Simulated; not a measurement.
The parent structure is Au in the fcc (Cu type) structure (space group Fm-3m, No. 225; relaxed with 0.1 eV smearing).

```xyz
1
Lattice="0.0000 2.0623 2.0623 2.0623 0.0000 2.0623 2.0623 2.0623 0.0000" Properties=species:S:1:pos:R:3 pbc="T T T"
Au     0.0000     0.0000     0.0000
```

Cartesian axes are those of the cell as printed.

All numbers come from r2SCAN (PAW, no SOC).

Strains are applied to the cell and any free atomic positions relax.

One change was made to it. Results:

The energy goes up by 1.4 meV/atom; the shortest interatomic distance decreases by 0.0499 Å, from 2.916 Å to 2.867 Å.

### Question
What was done to the base?
A) tensor shear ε_xy = +0.29 %
B) tensor shear ε_xy = +2.00 %
C) tensor shear ε_xy = +1.71 %
D) tensor shear ε_xy = +0.57 %

### Answer
C, tensor shear ε_xy = +1.71 %. For comparison, the shortest interatomic distance in the other runs: tensor shear ε_xy = +2.00 % gives 2.858 Å; tensor shear ε_xy = +0.29 % gives 2.908 Å; tensor shear ε_xy = +0.57 % gives 2.900 Å.

Stability against distortions was not tested.
